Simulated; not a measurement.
Cubic perovskite RbZnF3, treated with LDA (plane waves, PAW).

Numerical settings: plane-wave cutoff 520 eV, 8×8×8 k mesh, Fermi–Dirac smearing 0.01 eV, scalar-relativistic PAW data made under PBE.

Cell (relaxed at this level):

```cif
data_F3RbZn
_chemical_formula_sum 'Rb1 Zn1 F3'
_space_group_name_H-M_alt 'P 1'
_space_group_IT_number 1
_cell_length_a 4.02749
_cell_length_b 4.02749
_cell_length_c 4.02749
_cell_angle_alpha 90.000
_cell_angle_beta 90.000
_cell_angle_gamma 90.000
loop_
_space_group_symop_operation_xyz
  'x, y, z'
loop_
_atom_site_label
_atom_site_type_symbol
_atom_site_fract_x
_atom_site_fract_y
_atom_site_fract_z
_atom_site_occupancy
Rb1 Rb 0.00000 0.00000 0.00000 1
Zn1 Zn 0.50000 0.50000 0.50000 1
F1 F 0.50000 0.00000 0.50000 1
F2 F 0.00000 0.50000 0.50000 1
F3 F 0.50000 0.50000 0.00000 1
```

**Question.** Estimate the bulk modulus B0, band gap, smallest direct gap on the k points sampled and pressure derivative B′ of the bulk modulus that the calculation returns.

**Answer.** 
- bulk modulus B0 = 94.9 GPa
- band gap = 3.83 eV
- smallest direct gap on the k points sampled = 5.53 eV
- pressure derivative B′ of the bulk modulus = 4.8

Note: the volume lies 7 % below that of the published cell.

Spin–orbit coupling is not included.

Computed values are for the static lattice.

Computing time: very roughly 70 core-seconds.
